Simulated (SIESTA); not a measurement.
A working SIESTA input for Ca (Fm-3m, 1 atom in the cell) (DFT, GGA PBE, numerical atomic orbitals DZP, PseudoDojo PBE standard norm-conserving potentials (rewritten from UPF to PSML)):

```
# files in the folder: Ca.psml (PseudoDojo PBE standard)
SystemName  Ca
SystemLabel Ca

NumberOfAtoms                1
NumberOfSpecies              1
%block ChemicalSpeciesLabel
  1 20 Ca
%endblock ChemicalSpeciesLabel
LatticeConstant              3.956026 Ang
%block LatticeVectors
     0.000000000    0.707106829    0.707106829
     0.707106829    0.000000000    0.707106829
     0.707106829    0.707106829    0.000000000
%endblock LatticeVectors
AtomicCoordinatesFormat      Bohr
%block AtomicCoordinatesAndAtomicSpecies
     0.000000000    0.000000000    0.000000000  1
%endblock AtomicCoordinatesAndAtomicSpecies

XC.functional                GGA
XC.authors                   PBE
PAO.BasisSize                DZP
PAO.EnergyShift              0.01 Ry
MeshCutoff                   300 Ry
%block kgrid.MonkhorstPack
   10   0   0  0.0
    0  10   0  0.0
    0   0  10  0.0
%endblock kgrid.MonkhorstPack
OccupationFunction           MP
OccupationMPOrder            0
ElectronicTemperature        0.1 eV

MaxSCFIterations             150
SCF.Mixer.Method             Pulay
SCF.Mixer.Weight             0.2
SCF.Mixer.History            8
SCF.DM.Tolerance             1.0E-04
Diag.ParallelOverK           true
WriteForces                  true
```

The run converged in 7 iterations: free energy E − TS -1052.1444 eV; Fermi level (on the code's own zero) -3.00 eV; pressure 3.48 GPa. Each of these slips is then made, one at a time:

(1)
```diff
-PAO.BasisSize                DZP
+PAO.BasisSize                DZVP
```

(2)
```diff
-  1 20 Ca
+  1 21 Ca
```

(3)
```diff
-   10   0   0  0.0
-    0  10   0  0.0
-    0   0  10  0.0
+    1   0   0  0.0
+    0   1   0  0.0
+    0   0   1  0.0
```

Q: What happens in each case?

A: 
(1) A value that the program does not know. The program stopped before any SCF iteration.

(2) An atomic number that does not match the species' potential. The program stopped before any SCF iteration.

(3) A single k-point for a small metallic cell. The run converged in 7 iterations without an error; against the sound input the free energy goes down by 5.57 eV/atom and the pressure goes from 3.48 to -8.40 GPa.

The starting cell comes from a database of computed structures (which also holds hypothetical and non-ambient phases and stackings), without a prior relaxation at this level. Its lattice was rescaled by a random factor within 2.5 % of one. Values carry the incompleteness of an atom-centred basis. In the base run, with a pressure of about 3 GPa the cell is away from its equilibrium volume at this level.

Left out of this page: 4 runs of the series outside the window shown, repeating another row's setting, or not comparable.
